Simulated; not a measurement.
Start of a relaxation of epsilon TaN (0 0 1) on zinc-blende BN (1 1 1) (film strained to the substrate, started from cuts of the bulks and a machine-learned relaxation; slabs B28N28 and Ta11N9, which can lie off the formulas), prepared with a machine-learned potential:

```
CELL_PARAMETERS angstrom
      5.12629     0.00000    -0.06563
      2.56314     4.43950     0.09216
     -0.99819     1.52360    26.24836
ATOMIC_POSITIONS crystal
  B  0.72601 0.43555 0.08524
  B  0.24574 0.42347 0.08580
  B  0.74234 0.92199 0.09894
  B  0.23351 0.93034 0.08579
  B  0.44530 0.05150 0.16964
  B  0.94554 0.05397 0.16916
  B  0.44473 0.55379 0.16774
  B  0.94783 0.54968 0.16870
  B  0.15458 0.67741 0.24837
  B  0.65513 0.67671 0.24841
  B  0.15463 0.17734 0.24888
  B  0.65446 0.17785 0.24847
  B  0.86338 0.30253 0.32840
  B  0.36361 0.30250 0.32861
  B  0.86371 0.80237 0.32853
  B  0.36404 0.80243 0.32860
  B  0.57463 0.92789 0.40901
  B  0.07240 0.92876 0.40836
  B  0.57394 0.42691 0.40842
  B  0.07165 0.42664 0.40849
  B  0.27823 0.55269 0.48685
  B  0.78057 0.55418 0.48967
  B  0.28738 0.04761 0.48955
  B  0.78889 0.05345 0.49059
  B  0.07867 0.22826 0.56563
  B  0.40395 0.27529 0.56254
  B  0.07021 0.59889 0.56627
  B  0.42503 0.62187 0.56457
  N  0.80737 0.85879 0.97947
  N  0.19882 0.97569 0.03004
  N  0.68911 0.46800 0.02934
  N  0.24798 0.42014 0.03060
  N  0.41199 0.58635 0.10929
  N  0.91445 0.58551 0.10797
  N  0.41889 0.07933 0.11023
  N  0.90980 0.08485 0.10885
  N  0.12289 0.20843 0.18948
  N  0.62305 0.20896 0.18925
  N  0.12250 0.70862 0.18893
  N  0.62475 0.70695 0.18913
  N  0.83210 0.83346 0.26887
  N  0.33232 0.83336 0.26890
  N  0.83201 0.33345 0.26892
  N  0.33186 0.33368 0.26898
  N  0.54120 0.45859 0.34860
  N  0.04044 0.45819 0.34869
  N  0.54166 0.95879 0.34896
  N  0.04088 0.95908 0.34856
  N  0.25187 0.08211 0.42911
  N  0.75270 0.08512 0.42945
  N  0.24911 0.58360 0.42756
  N  0.74909 0.58379 0.42911
  N  0.95536 0.71263 0.50687
  N  0.45638 0.70507 0.50853
  N  0.96718 0.21173 0.51001
  N  0.46532 0.20510 0.50718
  Ta 0.49420 0.16434 0.68060
  Ta 0.80260 0.51563 0.62916
  Ta 0.14091 0.85634 0.63001
  N  0.09640 0.56178 0.68631
  N  0.89425 0.16353 0.68598
  N  0.49682 0.76326 0.68597
  Ta 0.56134 0.10070 0.78950
  Ta 0.86404 0.46247 0.74280
  Ta 0.19825 0.79646 0.74300
  N  0.17081 0.49197 0.79884
  N  0.96238 0.09676 0.80019
  N  0.56576 0.70005 0.80008
  Ta 0.64740 0.01804 0.91289
  Ta 0.94020 0.39667 0.85704
  Ta 0.26731 0.72379 0.85714
  N  0.24721 0.41776 0.91455
  N  0.03706 0.03987 0.91115
  N  0.62526 0.62893 0.91107
  Ta 0.98396 0.35954 0.98056
  Ta 0.30445 0.68492 0.98050
```

These are PBE (plane waves to 420 eV, PAW) values and carry that method's errors. No spin–orbit coupling; the runs are not spin-polarised. Its k-point mesh 6×6×1, Fermi–Dirac width 0.05 eV.

Held fixed: cell quantities a, b, gamma; free forces relaxed under 0.04 eV/Å.

What does it relax into, and how much energy is released?

The energy falls by 1.386 eV, and the end has space group P1.

```
CELL_PARAMETERS angstrom
      5.12613     0.00036    -0.07731
      2.56338     4.43899     0.10873
     -1.06018     1.66091    26.06641
ATOMIC_POSITIONS crystal
  B  0.72294 0.44365 0.08381
  B  0.23515 0.43575 0.08381
  B  0.73391 0.93153 0.09363
  B  0.22738 0.93160 0.08383
  B  0.44203 0.05579 0.16646
  B  0.94120 0.05755 0.16646
  B  0.44166 0.55708 0.16575
  B  0.94294 0.55667 0.16646
  B  0.15445 0.67781 0.24691
  B  0.65459 0.67746 0.24686
  B  0.15444 0.17760 0.24687
  B  0.65417 0.17758 0.24684
  B  0.86674 0.29829 0.32726
  B  0.36683 0.29833 0.32746
  B  0.86675 0.79853 0.32752
  B  0.36717 0.79864 0.32756
  B  0.58016 0.92008 0.40850
  B  0.07879 0.92024 0.40801
  B  0.58037 0.41845 0.40781
  B  0.07798 0.41837 0.40786
  B  0.28847 0.54052 0.48579
  B  0.78744 0.54353 0.48885
  B  0.29362 0.03694 0.48933
  B  0.79815 0.04060 0.49118
  B  0.05702 0.24188 0.56754
  B  0.42163 0.24811 0.56559
  B  0.08143 0.58484 0.56528
  B  0.42537 0.61374 0.56701
  N  0.67333 0.99259 0.98694
  N  0.18111 0.96819 0.02698
  N  0.69461 0.48611 0.02697
  N  0.21288 0.45400 0.02698
  N  0.40767 0.59112 0.10599
  N  0.90778 0.59465 0.10506
  N  0.41002 0.08801 0.10508
  N  0.90355 0.09230 0.10505
  N  0.11984 0.21223 0.18596
  N  0.61962 0.21188 0.18640
  N  0.12006 0.71249 0.18643
  N  0.62054 0.71160 0.18642
  N  0.83247 0.83285 0.26699
  N  0.33262 0.83313 0.26696
  N  0.83255 0.33266 0.26680
  N  0.33226 0.33286 0.26690
  N  0.54540 0.45331 0.34734
  N  0.04429 0.45317 0.34743
  N  0.54533 0.95418 0.34774
  N  0.04475 0.95414 0.34750
  N  0.25827 0.07339 0.42842
  N  0.75956 0.07586 0.42894
  N  0.25674 0.57333 0.42688
  N  0.75518 0.57552 0.42814
  N  0.96903 0.69649 0.50728
  N  0.46116 0.69059 0.50912
  N  0.97659 0.20367 0.51034
  N  0.47536 0.19065 0.50884
  Ta 0.50594 0.16014 0.68876
  Ta 0.81296 0.51835 0.63330
  Ta 0.14812 0.85224 0.63325
  N  0.11201 0.55404 0.69099
  N  0.90188 0.16131 0.68907
  N  0.50432 0.76473 0.68917
  Ta 0.56827 0.09774 0.80047
  Ta 0.86975 0.46216 0.74643
  Ta 0.20379 0.79638 0.74641
  N  0.17459 0.49131 0.80239
  N  0.96356 0.09710 0.80233
  N  0.56914 0.70242 0.80231
  Ta 0.63329 0.03253 0.91593
  Ta 0.93492 0.39846 0.86069
  Ta 0.26744 0.73095 0.86056
  N  0.22965 0.43625 0.91614
  N  0.03681 0.03284 0.91600
  N  0.63277 0.62915 0.91601
  Ta 0.00227 0.32982 0.97923
  Ta 0.33494 0.66402 0.97793
```
